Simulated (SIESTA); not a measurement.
Worked example: self-consistent single point of TlCl (P4mm, 2 atoms in the cell) in SIESTA

Level of theory: GGA PBEsol, numerical atomic orbitals DZP, PseudoDojo PBEsol standard norm-conserving potentials (rewritten from UPF to PSML) (SIESTA).

Input:

```
# files in the folder: Tl.psml Cl.psml (PseudoDojo PBEsol standard)
SystemName  TlCl
SystemLabel tlcl

NumberOfAtoms                2
NumberOfSpecies              2
%block ChemicalSpeciesLabel
  1 81 Tl
  2 17 Cl
%endblock ChemicalSpeciesLabel
LatticeConstant              3.828480 Ang
%block LatticeVectors
     1.000000000    0.000000000    0.000000000
     0.000000000    1.000000000    0.000000000
     0.000000000    0.000000000    1.000000000
%endblock LatticeVectors
AtomicCoordinatesFormat      Bohr
%block AtomicCoordinatesAndAtomicSpecies
     0.000000000    0.000000000    0.094486209  1
     3.617389337    3.617389337    3.617389337  2
%endblock AtomicCoordinatesAndAtomicSpecies

XC.functional                GGA
XC.authors                   PBEsol
PAO.BasisSize                DZP
PAO.EnergyShift              0.01 Ry
MeshCutoff                   300 Ry
%block kgrid.MonkhorstPack
    7   0   0  0.0
    0   7   0  0.0
    0   0   7  0.0
%endblock kgrid.MonkhorstPack
OccupationFunction           FD
ElectronicTemperature        580.23 K

MaxSCFIterations             150
SCF.Mixer.Method             Pulay
SCF.Mixer.Weight             0.25
SCF.Mixer.History            8
SCF.DM.Tolerance             1.0E-04
Diag.ParallelOverK           true
WriteForces                  true
```

Output (repeated stretches shortened):

```
reinit: Reading from file input.fdf

reinit: System Name: TlCl
reinit: System Label: tlcl

coor:   Atomic-coordinates input format  =     Cartesian coordinates
coor:                                            (in Bohr units)

siesta: Atomic coordinates (Bohr) and species
siesta:      0.00000   0.00000   0.09449  1        1
siesta:      3.61739   3.61739   3.61739  2        2

siesta: System type = bulk

initatomlists: Number of atoms, orbitals, and projectors:      2    31    36

siesta: ******************** Simulation parameters ****************************
redata: Spin configuration                          = none
redata: Time-Reversal Symmetry                      = T
redata: Number of Atomic Species                    =        2
redata: Mesh Cutoff                                 =   300.0000 Ry
redata: Net charge of the system                    =     0.0000 |e|
redata: Min. number of SCF Iter                     =        0
redata: Max. number of SCF Iter                     =      150
redata: SCF convergence failure will abort job
redata: SCF mix quantity                            = Hamiltonian
redata: Mix DM or H after convergence               =   F
redata: Recompute H after scf cycle                 =   F
redata: Mix DM in first SCF step                    =   T
redata: No kicks to SCF
redata: DM Mixing Weight for Kicks                  =     0.5000
redata: Require Harris convergence for SCF          =   F
redata: Harris energy tolerance for SCF             =     0.000100 eV
redata: Require DM convergence for SCF              =   T
redata: DM tolerance for SCF                        =     0.000100
redata: Require EDM convergence for SCF             =   F
redata: EDM tolerance for SCF                       =     0.001000 eV
redata: Require H convergence for SCF               =   T
redata: Hamiltonian tolerance for SCF               =     0.001000 eV
redata: Require (free) Energy convergence for SCF   =   F
redata: (free) Energy tolerance for SCF             =     0.000100 eV
redata: Using DFT-D3 dispersion                     =   F
redata: Using Saved Data (generic)                  =   F
redata: Method of Calculation                       = Diagonalization
redata: Electronic Temperature                      =   580.2300 K
redata: Number of TDED substeps                     =        3
redata: Dynamics option                             = Single-point calculation
redata: Save all siesta data in one NC              =   F
redata: ***********************************************************************

%block SCF.Mixers
  Pulay
%endblock SCF.Mixers

%block SCF.Mixer.Pulay
  # Mixing method
  method pulay
  variant stable

  # Mixing options
  weight 0.2500
  weight.linear 0.2500
  history 8
%endblock SCF.Mixer.Pulay

DM_history_depth set to one: no extrapolation allowed by default for geometry relaxation
Size of DM history Fstack: 1
Total number of electrons:    20.000000
Total ionic charge:    20.000000

* ProcessorY, Blocksize:    1  32

* Orbital distribution balance (max,min):    31    31

 Kpoints in:          196 . Kpoints trimmed:          172

siesta: k-grid: Number of k-points = 172
siesta: k-points from Monkhorst-Pack grid
siesta: k-cutoff (effective) =    13.400 Ang
siesta: k-point supercell and displacements
siesta: k-grid:     7     0     0      0.000
siesta: k-grid:     0     7     0      0.000
siesta: k-grid:     0     0     7      0.000

diag: Algorithm                                     = D&C
diag: Parallel over k                               =   F
diag: Use parallel 2D distribution                  =   F
diag: Parallel block-size                           = 32
diag: Parallel distribution                         =     1 x     1
diag: Used triangular part                          = Lower
diag: Absolute tolerance                            =  0.100E-15
diag: Orthogonalization factor                      =  0.100E-05
diag: Memory factor                                 =  1.0000

superc: Internal auxiliary supercell:     5 x     5 x     5  =     125
superc: Number of atoms, orbitals, and projectors:    250   3875   4500

                        Single-point calculation

superc: Internal auxiliary supercell:     5 x     5 x     5  =     125
superc: Number of atoms, orbitals, and projectors:    250   3875   4500

outcell: Unit cell vectors (Ang):
        3.828480    0.000000    0.000000
        0.000000    3.828480    0.000000
        0.000000    0.000000    3.828480

outcell: Cell vector modules (Ang)   :    3.828480    3.828480    3.828480
outcell: Cell angles (23,13,12) (deg):     90.0000     90.0000     90.0000
outcell: Cell volume (Ang**3)        :     56.1150
new_DM -- step:     1
Initializing Density Matrix...

Attempting to read DM from file... Failed...
DM filled with atomic data:

InitMesh: MESH = 40 x 40 x 40 = 64000
InitMesh: Mesh cutoff (required, used) =   300.000   301.696 Ry

stepf: Fermi-Dirac step function

        iscf     Eharris(eV)        E_KS(eV)     FreeEng(eV)     dDmax    Ef(eV) dHmax(eV)
   scf:    1    -2100.420822    -2096.900370    -2096.900370  0.519805 -4.021589  4.292131
   scf:    2    -2097.598710    -2097.284827    -2097.284827  0.074143 -4.150072  2.411844
   scf:    3    -2097.485498    -2097.407920    -2097.407920  0.073236 -4.047016  0.597877
   scf:    4    -2097.423623    -2097.418147    -2097.418147  0.029731 -4.208066  0.082954
   scf:    5    -2097.417957    -2097.418053    -2097.418053  0.000373 -4.211918  0.095695
   scf:    6    -2097.418685    -2097.418470    -2097.418470  0.002942 -4.182817  0.002716
   scf:    7    -2097.418466    -2097.418468    -2097.418468  0.000114 -4.184061  0.007630
   scf:    8    -2097.418465    -2097.418469    -2097.418469  0.000300 -4.180026  0.006824
   scf:    9    -2097.418471    -2097.418470    -2097.418470  0.000052 -4.180841  0.003749
   scf:   10    -2097.418470    -2097.418470    -2097.418470  0.000064 -4.181834  0.000063

SCF Convergence by DM+H criterion
max |DM_out - DM_in|         :     0.0000636101
max |H_out - H_in|      (eV) :     0.0000629343
SCF cycle converged after 10 iterations

Using DM_out to compute the final energy and forces

siesta: E_KS(eV) =            -2097.4185

siesta: E_KS - E_eggbox =     -2097.4185

siesta: Atomic forces (eV/Ang):
     1   -0.000000   -0.000000   -0.010817
     2    0.000000    0.000000    0.011187
   Tot    0.000000    0.000000    0.000370
   Max    0.011187
   Res    0.006353    sqrt( Sum f_i^2 / 3N )
   Max    0.011187    constrained

Stress tensor Voigt[x,y,z,yz,xz,xy] (kbar):       17.62       17.62       16.95        0.00        0.00        0.00
(Free)E + p*V (eV/cell)    -2098.0278
Target enthalpy (eV/cell)    -2097.4185

siesta: Program's energy decomposition (eV):
siesta: Ebs     =      -251.698843
siesta: Eions   =      2626.504559
siesta: Ena     =       372.468087
siesta: Ekin    =      1002.285284
siesta: Enl     =      -224.422327
siesta: Eso     =         0.000000
siesta: Edftu   =         0.000000
siesta: DEna    =        15.045741
siesta: DUscf   =         0.525432
siesta: DUext   =         0.000000
siesta: Ex      =      -590.937296
siesta: Ec      =       -45.878833
siesta: Exc     =      -636.816128
siesta: Eharris =     -2097.418470
siesta: Etot    =     -2097.418470
siesta: FreeEng =     -2097.418470

siesta: Stress tensor (static) (eV/Ang**3):
siesta:     0.010998    0.000000    0.000000
siesta:     0.000000    0.010998    0.000000
siesta:     0.000000    0.000000    0.010580

siesta: Cell volume =         56.115023 Ang**3

siesta: Pressure (static):
siesta:                Solid            Molecule  Units
siesta:          -0.00011827         -0.00011959  Ry/Bohr**3
siesta:          -0.01085874         -0.01098057  eV/Ang**3
siesta:         -17.39761491        -17.59281872  kBar
```

The run converged in 10 iterations.

The starting cell has typed, rounded lattice constants, without a prior relaxation at this level. Its lattice was rescaled by up to half a per cent. One atom was moved a little off its site on purpose. Values carry the incompleteness of an atom-centred basis.
